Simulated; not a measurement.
The structure below was relaxed with Kohn–Sham DFT with the PBE functional, run with PAW and 420 eV plane waves, no spin-orbit coupling, earlier PAW set.

```
ZnTe
1.0
    0.00000     3.08971     3.08971
    3.08971     0.00000     3.08971
    3.08971     3.08971     0.00000
Te Zn
1 1
Cartesian
  1.54486   1.54486   1.54486
  0.00000   0.00000   0.00000
```

Problem. Find the space group and the Wyckoff positions.

Solution. Space group F-43m (No. 216); a = b = c = 6.1794 Å, α = β = γ = 90.00°

```csv
atom,site,symmetry,x,y,z
Te,4d,-43m,0.7500,0.7500,0.7500
Zn,4a,-43m,0.0000,0.0000,0.0000
```

Problem. Describe the coordination.

Solution. The crystal has 8 atoms in its conventional cell. Lattice parameters: a = b = c = 6.1794 Å, α = β = γ = 90.00°. Te is surrounded by 4 Zn at 2.676 Å (tetrahedral). Zn is coordinated by 4 Te at 2.676 Å (tetrahedral). (Neighbours: up to the widest gap in distance over summed covalent radii, below 1.35, at either atom; cation-cation and far metal-metal contacts left out.)

Spin-orbit coupling, missing from the scalar runs, can matter with Te. No phonon test of stability was made. The cell was made from ZnS by this change: S → Te.
